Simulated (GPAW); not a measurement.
σxx against uniaxial strain in zinc-blende GaAs (space group 216): C11 (GPAW, PBEsol)

```yaml
crystal:
  lattice:
    - [0.00000, 2.84373, 2.84373]
    - [2.80107, 0.00000, 2.84373]
    - [2.80107, 2.84373, 0.00000]
  atoms:
    - { symbol: Ga, position: [0.00000, 0.00000, 0.00000] }
    - { symbol: As, position: [0.75000, 0.75000, 0.75000] }
```

Computed with PBEsol, GPAW PAW datasets PBEsol (made by gpaw-setup) (plane waves; GPAW). Settings: mode = pw; ecut = 585 eV; xc = PBEsol; kpts = 12 12 12; mesh shift (steps) = 0 0 0; occupations.name = fermi-dirac; occupations.width = 0.01 eV; nbands = -6; convergence.density = 1e-06 e/electron; convergence.energy = 1e-06 eV/electron; convergence.bands = -4; symmetry.symmorphic = false; symmetry.tolerance = 0.0005; maxiter = 100. The cell above is the first row's. The rows stretch one cube axis (x) by the strain ε and hold the other two. Stress is positive in tension. In all rows fractional positions and the k mesh are held.

| ε (%) | σxx (GPa) |
|---|---|
| -1.5 | -1.68 |
| -1.0 | -1.11 |
| -0.5 | -0.55 |
| 0.0 | 0.00 |
| 0.5 | 0.55 |
| 1.0 | 1.08 |
| 1.5 | 1.62 |
| 2.0 | ? |

Q: Using a parabola, estimate the missing σxx at ε = 2.0 from the other rows, showing the fit.

A: Least squares gives σxx = 0.001 + 1.0986·ε - 0.0143·ε². Residuals (row less fit): -0.001, 0.002, 0.002, -0.001, 0.003, -0.005, 0.003; standard error 0.004 (degrees of freedom: 4). The slope at ε = 0, 1.0986 GPa per cent, gives C11 ≈ 100 × 1.0986 = 110 GPa, for the static lattice. At the withheld row, σxx = 0.001 + 1.0986 × 2.0 - 0.0143 × 2.0² = 2.141 GPa. The calculation gives 2.14 GPa, which the fit meets to the printed digits. The row lies outside the fitted rows, so this is an extrapolation. From the scatter of the fitted rows alone, a prediction at this place has a standard error of 0.007 GPa, so the miss is 0.1 times that.

Carrying the step between the two nearest rows on in a straight line would have given 2.16, off by 0.02; series whose last step already gives the withheld value aren't shown. The reference cell has the volume at which an earlier scan in this program and functional put its minimum by a fit. The runs keep the symmetry of the cell, so they don't test it for distortions. The unstrained cell stands at a pressure of 0.00 GPa, and the constants belong to that pressure. By symmetry this strain leaves no force on the atoms; the largest in the rows is 0.000 eV/Å. Cutoffs and mesh are single choices, not tested for convergence of this quantity. Series with a scatter that would blur these digits, or in which a gap closes, are not shown. Strain series were run only where this level's volume lies within 10 % of a first guess from the measured size.
